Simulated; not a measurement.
We look at the formation energy of PtF2 (rutile, P4₂/mnm) from the elements. Reaction: Pt (fcc) + F2 (gas) → PtF2 (rutile). Negative: the products are lower in energy. The value is per atom of the solid.

PtF2 (rutile, P4₂/mnm), 6 atoms in the cell; this is a structure built by hand that this text hasn't matched to a measured one; metallic (partly filled levels) with PBE, k-point mesh 10×8×8 on the run's own vectors. It was run with no starting magnetic moments. Octahedral d⁸ Pt²⁺ can be high-spin, as Pd²⁺ is in rutile PdF2, so a magnetic state may lie lower and make the formation energy more negative.
```
PtF2
1.0
    0.00000     0.00000     3.79812
    4.81947     0.00000     0.00000
    0.00000     4.81947     0.00000
Pt F
2 4
Direct
  0.00000   0.00000   0.00000
  0.50000   0.50000   0.50000
  0.00000   0.30192   0.30192
  0.50000   0.19808   0.80192
  0.00000   0.69808   0.69808
  0.50000   0.80192   0.19808
```

Pt (fcc, Fm-3m), 1 atom in the cell, k-point mesh 26×26×26 on the run's own vectors. Conventional cell: a = b = c = 3.972 Å, α = β = γ = 90.00°.

An isolated F2 molecule (singlet) in a box of 11 × 11 × 13 Å.

All numbers come from an electronic-structure code, plane waves with PAW, the program's default PAW set, cutoff 420 eV, 500 eV for r2SCAN. The structures are at rest with PBE; other levels are single points on them. HSE06 runs on coarser k-point meshes, mended by the PBE difference between the two meshes. Some cells are metallic or hold partly filled levels, where a hybrid on a coarse mesh is less sure. Neutral cells; Fermi-Dirac smearing of at most 0.10 eV in the solids, energies taken to zero width. The lattices are those relaxed with PBE, so at other levels the solids can be strained, which adds to the spread. A dispersion term (D3(BJ), or D4 for r2SCAN) was computed beside these levels and is taken off wherever the name lacks it. No zero-point or thermal terms. Cells are local rest points, mostly with their start's symmetry. The runs are scalar-relativistic, without spin-orbit coupling.

**Question.** Predict the value from r2SCAN.

**Answer.** -0.75 eV/atom, for Pt (fcc) + F2 (gas) → PtF2 (rutile).

**Question.** How does the value move with the functional?

**Answer.** 
```csv
Method,value (eV/atom),less r2SCAN
HSE06,-0.68,0.07
```

The levels span 0.07 eV/atom, from r2SCAN (-0.75) to HSE06 (-0.68).
